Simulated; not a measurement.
**A computed series for MgSe: response to strain**

Start from MgSe in the rock salt structure (space group Fm-3m, No. 225).

```
MgSe
1.0
    0.00000     2.72478     2.72478
    2.72478     0.00000     2.72478
    2.72478     2.72478     0.00000
Mg Se
1 1
Cartesian
  0.00000   0.00000   0.00000
  2.72478   2.72478   2.72478
```

Cartesian axes are those of the cell as printed.

Strains are applied to the cell and any free atomic positions relax; under biaxial strain the out-of-plane vector relaxes too.

Method: PBEsol, scalar-relativistic without spin-orbit coupling.

Candidates:
(a) biaxial strain +1.00 %, plane normal [001], relaxed out of plane
(b) biaxial strain +1.50 %, plane normal [001], relaxed out of plane
(c) biaxial strain +2.50 %, plane normal [001], relaxed out of plane
(d) biaxial strain −3.00 %, plane normal [001], relaxed out of plane
(e) biaxial strain −2.00 %, plane normal [001], relaxed out of plane

**Question.** Order them by out-of-plane strain, lowest first.

**Answer.** (c) biaxial strain +2.50 %, plane normal [001], relaxed out of plane (-1.27 %), (b) biaxial strain +1.50 %, plane normal [001], relaxed out of plane (-0.77 %), (a) biaxial strain +1.00 %, plane normal [001], relaxed out of plane (-0.52 %), (e) biaxial strain −2.00 %, plane normal [001], relaxed out of plane (+1.11 %), (d) biaxial strain −3.00 %, plane normal [001], relaxed out of plane (+1.69 %)

Stability against distortions was not tested.
